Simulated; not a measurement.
# TiTe2: uniaxial strain ε_zz = −2.77 %

Take TiTe₂ in the CdI2 type structure (space group P-3m1, No. 164; a = 3.6188 Å, c = 6.2253 Å; layered, stacked along the Cartesian z axis; relaxed with 0.1 eV smearing) as the base. Axes: x lies along a and z along c of the hexagonal cell.

One thing is altered: the cell is compressed by 2.77 % along z with no lateral relaxation, atoms relaxed at fixed cell.

The values are results of PBEsol-D3(BJ) (PAW, no spin-orbit coupling), not measurements. Γ-centred 18×18×10 mesh, Fermi–Dirac width 0.1 eV.

Volume per atom: 22.88 Å³ (base 23.53 Å³)
Shortest interatomic distance: 2.698 Å (base 2.712 Å)
Energy relative to the base (free energy F): +6.1 meV/atom
Pressure (mean of the normal stresses, compression positive): 1.8 GPa (base 0.0 GPa)
Band gap: zero (base zero)
Largest internal atomic displacement: 0.025 Å
Stress (xx, yy, zz, yz, xz, xy; compression positive): (1.1, 1.1, 3.2, 0.0, 0.0, 0.0) GPa

Cost of the whole job for the changed cell (relaxation, final SCF and bands): about 2.1 core-minutes (a rough figure).

Whether these cells are dynamically stable was not tested. The final runs are not spin-polarised.
